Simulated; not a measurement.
A stack in vacuum: WSe2 (4×4) on HfS2 (√13×√13), twisted by 226.1° (HfS2 octahedral (1T); WSe2 trigonal-prismatic (1H); layers strained to one cell).

The numbers are results of PBE+D3(BJ) (plane waves to 420 eV, PAW), not measurements. Spin–orbit coupling is left out; with elements this heavy it can move edges by tenths of an eV. Its k-point mesh 3×3×1, Fermi–Dirac width 0.01 eV. A dipole correction is on.

Problem. Predict its spacing, binding, gap and band alignment.

Solution. gap between facing atomic planes: 3.19 Å
step of the vacuum level across the stack (top less bottom): -0.18 eV
in-plane strain of WSe2 against the same sheet relaxed alone: -0.7 %
interaction energy of the frozen layers: -24.4 meV/Å²
interaction energy without the D3 term at this geometry: +4.8 meV/Å²
PBE gap over the mesh and listed points off it: 0.07 eV
valence and conduction edges under the vacuum level of the lower face: 5.21 and 5.15 eV
valence and conduction offsets, upper less lower, from the shift of the potential inside the sheets: +1.14 and +1.54 eV
pair of offsets from the separate layers' vacuum levels: +1.30 and +1.70 eV
alignment: type II (staggered)
